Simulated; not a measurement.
# C: response to strain

The reference is C in the diamond structure (space group Fd-3m, No. 227).

```
CELL_PARAMETERS angstrom
      0.00000     1.78579     1.78579
      1.78579     0.00000     1.78579
      1.78579     1.78579     0.00000
ATOMIC_POSITIONS crystal
  C  0.00000 0.00000 0.00000
  C  0.25000 0.25000 0.25000
```

Cartesian axes are those of the cell as printed.

Strains are applied to the cell and any free atomic positions relax; under biaxial strain the out-of-plane vector relaxes too.

The values are results of PBE (PAW; 420 eV plane waves; spin-orbit coupling left out), not measurements.

Notes on the quantities. in-plane stress: mean in-plane stress (compression positive).

```tsv
case	in-plane stress	ratio −ε⊥/ε∥
biaxial strain −3.00 %, plane normal [001], relaxed out of plane	+38.5 GPa	0.24
biaxial strain −2.50 %, plane normal [001], relaxed out of plane	+31.5 GPa	0.24
biaxial strain −1.00 %, plane normal [001], relaxed out of plane	+11.9 GPa	0.24
biaxial strain −0.50 %, plane normal [001], relaxed out of plane	+5.8 GPa	–
biaxial strain +0.50 %, plane normal [001], relaxed out of plane	-5.6 GPa	–
biaxial strain +1.00 %, plane normal [001], relaxed out of plane	-11.0 GPa	0.23
biaxial strain +1.50 %, plane normal [001], relaxed out of plane	-16.2 GPa	0.23
biaxial strain +2.50 %, plane normal [001], relaxed out of plane	-26.1 GPa	0.23
biaxial strain +3.00 %, plane normal [001], relaxed out of plane	-30.7 GPa	0.23
```

No phonon test of stability was made.
